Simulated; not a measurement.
Consider the formation energy of Al20SiO32 (P1) from the elements. Reaction: Si (diamond) + 20 Al (fcc) + 16 O2 (gas) → Al20SiO32 (P1). A negative value means that the right-hand side lies lower. The value is per atom of the solid.

Al20SiO32 (P1), 53 atoms in the cell; this is a structure built by hand that this text hasn't matched to a measured one, k-point mesh 4×4×4 on the run's own vectors.
```
CELL_PARAMETERS angstrom
      7.98088     0.01316    -0.05044
      0.01310     8.02506     0.10390
     -0.05037     0.10411     7.91732
ATOMIC_POSITIONS crystal
  Al 0.13802 0.11884 0.12509
  Al 0.63360 0.12728 0.62454
  Al 0.12561 0.63069 0.62911
  Si 0.63288 0.61853 0.13102
  Al 0.86502 0.38015 0.37223
  Al 0.87421 0.87595 0.87004
  Al 0.37146 0.37158 0.88094
  Al 0.36262 0.87829 0.37258
  Al 0.47267 0.49268 0.48916
  Al 0.25347 0.74117 0.00994
  Al 0.00868 0.25581 0.74056
  Al 0.50982 0.99637 0.01376
  Al 0.74678 0.50043 0.74917
  Al 0.00555 0.74898 0.25084
  Al 0.01646 0.49220 0.01677
  Al 0.74311 0.76005 0.48656
  Al 0.25325 0.00883 0.74220
  Al 0.49188 0.23901 0.25896
  Al 0.99633 0.01609 0.48130
  Al 0.75552 0.23065 0.01411
  Al 0.49801 0.74803 0.74431
  O  0.27289 0.25040 0.21839
  O  0.49404 0.98862 0.75512
  O  0.98281 0.75718 0.49251
  O  0.74870 0.50562 0.99552
  O  0.98617 0.51481 0.24077
  O  0.73940 0.73909 0.74485
  O  0.51834 0.23603 0.99811
  O  0.23138 0.98506 0.51400
  O  0.26202 0.76295 0.76498
  O  0.51404 0.50218 0.25032
  O  0.98927 0.25756 0.99590
  O  0.76243 0.98551 0.51778
  O  0.01108 0.01021 0.74785
  O  0.73524 0.25977 0.23773
  O  0.50732 0.74672 0.50597
  O  0.24101 0.51568 0.98166
  O  0.75931 0.26435 0.76546
  O  0.00736 0.98700 0.25165
  O  0.50654 0.74576 0.00139
  O  0.25925 0.51565 0.51958
  O  0.51000 0.50868 0.74897
  O  0.23898 0.75501 0.23728
  O  0.97707 0.24286 0.51177
  O  0.74006 0.00405 0.98332
  O  0.75167 0.73909 0.24737
  O  0.98571 0.49598 0.76284
  O  0.51559 0.26462 0.49196
  O  0.26712 0.98040 0.98642
  O  0.49508 0.00318 0.24355
  O  0.23761 0.23655 0.76934
  O  0.00789 0.74094 0.00235
  O  0.73970 0.51687 0.51208
```

Si (diamond, Fd-3m), 2 atoms in the cell, k-point mesh 10×10×10 on the run's own vectors. Conventional cell: a = b = c = 5.470 Å, α = β = γ = 90.00°.

Al (fcc, Fm-3m), 1 atom in the cell, k-point mesh 26×26×26 on the run's own vectors. Conventional cell: a = 4.042 Å, b = 4.042 Å, c = 4.042 Å, α = 90.00°, β = 90.00°, γ = 90.00°.

An isolated O2 molecule (triplet) in a box of 11 × 11 × 13 Å.

Computed with an electronic-structure code (plane waves, PAW), the program's default PAW set, cutoff 420 eV, 500 eV for r2SCAN. The structures are at rest with PBE; other levels are single points on them. HSE06 runs on coarser k-point meshes, mended by the PBE difference between the two meshes. Some cells are metallic or hold partly filled levels, where a hybrid on a coarse mesh is less sure. Neutral cells; Fermi-Dirac smearing of at most 0.10 eV in the solids, energies taken to zero width. The lattices are those relaxed with PBE, so at other levels the solids can be strained, which adds to the spread. Larger cells are relaxed from a start prepared with the learned potential CHGNet, on a coarser mesh till forces fall under 0.03 eV/Å, which some starts already meet. A dispersion term (D3(BJ), or D4 for r2SCAN) was computed beside these levels and is taken off wherever the name lacks it. No zero-point or thermal terms. No structure search was made; lower ones may exist.

Problem. Predict the value from r2SCAN.

Solution. -3.20 eV/atom, for Si (diamond) + 20 Al (fcc) + 16 O2 (gas) → Al20SiO32 (P1).

Problem. How does the value move with the functional?

Solution. 
| Level | value (eV/atom) | less r2SCAN |
|---|---|---|
| HSE06 | -3.05 | 0.15 |

The levels shown span 0.15 eV/atom, from r2SCAN (-3.20) to HSE06 (-3.05).

The program is an electronic-structure code.
